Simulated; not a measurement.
TlBr under a change: tensor shear ε_xy = +1.43 %

The parent structure is TlBr in the CsCl type structure (space group Pm-3m, No. 221; a = 3.840 Å). Axes: x, y, z lie along the cube axes.

It is then changed as follows: a pure shear with ε_xy = ε_yx = 0.0143, atoms relaxed at fixed cell.

The values are results of plane-wave PAW DFT at the LDA level (unnamed code 420 eV), no spin-orbit coupling, not measurements. Settings: 9×9×9 k-points, 0.05 eV Fermi–Dirac smearing.

| quantity | base | changed | shift |
|---|---|---|---|
| shortest interatomic distance | 3.325 Å | 3.294 Å | -0.0316 Å |
| energy relative to the base (free energy F) | 0 meV/atom | +1.0 meV/atom | +1.0 meV/atom |
| pressure (mean of the normal stresses, compression positive) | -0.01 GPa | 0.03 GPa | +0.04 GPa |
| band gap | 1.37 eV | 1.35 eV | -0.012 eV |
| gap character | – | direct at S | – |
| electron mass | 0.12 mₑ along k, 0.19 mₑ across (at X) | 0.11 mₑ along k, 0.19 mₑ across (at S) | – |
| hole mass | 0.16 mₑ along k, 0.39 mₑ across (at X) | 0.15 mₑ along x, 0.39 mₑ along y, 0.39 mₑ along z (at S) | – |
| valley order (the lowest conduction-band minima on the path, energy above the VBM, named in the base's zone) | X along ⟨100⟩ 1.37 eV; R along ⟨111⟩ 1.49 eV | X along [100] 1.35 eV; X along [001] 1.36 eV; R along [111] 1.40 eV | – |
| stress (xx, yy, zz, yz, xz, xy; compression positive) | – | (0.03, 0.03, 0.04, 0.00, 0.00, -0.39) GPa | – |

Cost of the whole job for the changed cell (relaxation, final SCF and bands): roughly 18 core-seconds.

With Tl present, leaving out spin-orbit coupling can change the band edges. The cells carry an imposed strain or load. Effective masses come from finite differences of ±0.01 Å⁻¹. Along k means along the line from Γ to the band edge. No phonon test of stability was made. k-point labels follow each cell's own Brillouin zone.
